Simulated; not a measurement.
A structure of blue-P on blue-P (facing P atop P, which symmetry holds and which is mostly a maximum against sliding; blue-P a predicted or substrate-bound sheet, here free) off equilibrium:

```xyz
4
Lattice="3.2539 0.0000 0.0000 -1.6269 2.8179 0.0000 0.0000 0.0000 24.0300" Properties=species:S:1:pos:R:3 pbc="T T T"
P      0.0000     1.8786     9.0000
P      1.6269     0.9393    10.2400
P      1.6269     0.9393    13.7900
P      0.0000     0.0000    15.0300
```

Level of theory: PBE+D3(BJ) (plane waves to 420 eV, PAW). Spin–orbit coupling is left out. Its k-point mesh 12×12×1, Fermi–Dirac width 0.01 eV. A dipole correction is on.

Q: What forces act on the atoms (eV/Å, in the order given)?

A: 
```json
[
 {"atom": "P1", "Fx": "0.000", "Fy": "0.000", "Fz": "-0.118"},
 {"atom": "P2", "Fx": "0.000", "Fy": "0.000", "Fz": "-0.006"},
 {"atom": "P3", "Fx": "0.000", "Fy": "0.000", "Fz": "0.006"},
 {"atom": "P4", "Fx": "0.000", "Fy": "0.000", "Fz": "0.118"}
]
```
